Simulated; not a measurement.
Nb (model structure, started from the omega type, P6/mmm, No. 191, 3 atoms in the cell): cohesive energy by level of theory

No measured value is used here.

| level (code) | value (eV/atom) | cell (Å³/atom) |
|---|---|---|
| LDA | ? | 17.46 |
| PBE | 6.80 | 18.48 |
| PBEsol | 7.50 | 17.85 |
| PBE-D3(BJ) | 7.53 | 17.76 |
| r²SCAN | 6.24 | 18.36 |
| r²SCAN+rVV10 | ? | 18.21 |

Q: What belongs in the gaps?

A: 
- LDA, value (eV/atom): 8.29
- r²SCAN+rVV10, value (eV/atom): 6.58

Free atoms are spin-polarised, in the lowest state found; at levels without +SOC their spin–orbit coupling is left out. LDA, PBE, PBEsol, PBE-D3(BJ): the free atom's electronic state is in doubt, as one electron is shared between two degenerate levels. Each level is taken at its own relaxed cell. Cutoffs differ between the levels. The program's density-functional and Hartree–Fock values are scalar-relativistic unless marked +SOC, with PAW data made under PBE.

A model structure was made by putting elements into a prototype or built by hand; it is no filed structure, need not be a known phase, and can be a saddle point held by its symmetry.
